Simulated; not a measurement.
Consider a 16-atom cell of (Hf,W)N started in the rock salt structure, site fractions Hf 0.500, W 0.500, short-range order -0.33 in the first shell of the mixed sites (0 is random, a negative value favours unlike neighbours), space group P4/mmm at the end, an ordered arrangement that its symmetry holds. Its start:

```
CELL_PARAMETERS angstrom
      0.00000     4.46054     4.46054
      4.46871     0.00000     4.46054
      4.46871     4.46054     0.00000
ATOMIC_POSITIONS crystal
  Hf 0.00000 0.00000 0.00000
  W  0.00000 0.00000 0.50000
  W  0.00000 0.50000 0.00000
  Hf 0.00000 0.50000 0.50000
  Hf 0.50000 0.00000 0.00000
  W  0.50000 0.00000 0.50000
  W  0.50000 0.50000 0.00000
  Hf 0.50000 0.50000 0.50000
  N  0.25000 0.25000 0.25000
  N  0.25000 0.25000 0.75000
  N  0.25000 0.75000 0.25000
  N  0.25000 0.75000 0.75000
  N  0.75000 0.25000 0.25000
  N  0.75000 0.25000 0.75000
  N  0.75000 0.75000 0.25000
  N  0.75000 0.75000 0.75000
```

The mixing enthalpy is taken against the end members in the rock salt type (which need not be the stable form of WN), relaxed in the same cell and mesh, with WN held in the symmetric form, which may not be a minimum.

Calculation: PBE (plane waves to 420 eV, PAW). Scalar-relativistic, without spin–orbit coupling; with elements this heavy it can move edges by tenths of an eV. Its k-point mesh 5×5×5, Fermi–Dirac width 0.05 eV.

```tsv
end member	weight	volume per atom (Å³)
HfN	0.500	11.76
WN	0.500	10.31
```

Question: Predict the alloy's volume, bond lengths and mixing enthalpy.

Answer: 
```
Property                                                                                               Result
----------------------------------------------------------  -------------------------------------------------
volume per atom                                                                                      10.98 Å³
Hf–N bonds                                                       2.223 Å on average, from 2.222 to 2.224 (24)
N–W bonds                                                        2.223 Å on average, from 2.222 to 2.224 (24)
mixing enthalpy per site of the mixed sublattice                                                      -63 meV
departure of the mean lattice parameter from Vegard's line  under 0.15 %, inside the noise of the relaxations
```
